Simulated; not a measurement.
The parent structure is CoAgO$_{2}$ (space group P6_3/mmc, No. 194; non-magnetic; a cell from a computed database, its experimental status unchecked).

```
CoAgO2
1.0
    2.84259     0.00000     0.00000
   -1.42130     2.46176     0.00000
    0.00000     0.00000    12.24502
Co Ag O
2 2 4
Direct
  0.00000   0.00000   0.00000
  0.00000   0.00000   0.50000
  0.66667   0.33333   0.75000
  0.33333   0.66667   0.25000
  0.66667   0.33333   0.57725
  0.33333   0.66667   0.42275
  0.33333   0.66667   0.07725
  0.66667   0.33333   0.92275
```

Cartesian axes are those of the cell as printed.

Level of theory: PBEsol, no SOC.

For the base:

The band gap is 0.27 eV.

Perturbation: the symmetric strain tensor [-0.0102 -0.0092 0.0099; -0.0092 -0.0041 -0.0001; 0.0099 -0.0001 -0.0015], atoms relaxed at fixed cell.

Problem. Predict the new band gap.

Solution. The band gap hardly moves (0.27 eV against 0.26 eV).

Problem. How does this affect the energy relative to the base?

Solution. The energy goes up by 3.2 meV/atom.

No phonon test of stability was made. Seeded moments were not kept for the base. No Hubbard U is applied. The final runs are not spin-polarised. A zero or small gap of CoAgO2 can be the functional's error rather than a property of the material.
